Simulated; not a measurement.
Cost and result by functional for the adsorption energy of NH3 on the 1x1 (100) surface of monoclinic ZrO2 (cut with top plane 2 O), one in a 1x1 cell, started at the site 'hollow O-O-O over O at depth 6.9 Å', in the program (plane waves, PAW). Single points on the PBE structure, on one kind of machine; costs are rough ratios of the slab run's core time (references not counted) to the cheapest single point. r2SCAN's cost holds its higher cutoff (500 against 420 eV). Differences are taken against HSE06 for comparison alone: no measured value is at hand, so the table doesn't rank accuracy. HSE06 ran on a coarser k-mesh, which lowers its cost and may carry part of its shift.

Host crystal: monoclinic ZrO2, with a band gap (PBE, scalar-relativistic without spin-orbit coupling).

Model: 28-atom slab, 9.4 Å thick at the start under the adsorbate (thin: gaps and levels are the slab's own), 4x4x1 mesh, Fermi-Dirac 0.01 eV, dipole correction, 12 atoms held, the rest relaxed; no symmetry held; no spin, no spin-orbit, no U, no dispersion correction. At the end it is bonded to Zr. In PBE it is, or lies within 0.03 eV of, the lowest of the starts that converged. These notes are the PBE run's. Adsorption energies are against NH3(g). A negative adsorption energy means that the adsorbate is more stable on the surface than in its reference.

```tsv
functional	relative cost	adsorption energy (eV)	less HSE06 (eV)
RPBE	1	-0.95	0.38
r2SCAN	2	-1.45	-0.13
HSE06	20	-1.32	0.00
PBE (the relaxed run's value)	–	-1.24	0.09
```

The values span 0.51 eV, while the single points' costs differ by a factor of roughly 20. Differences are of unrounded values.

The program is an electronic-structure code.
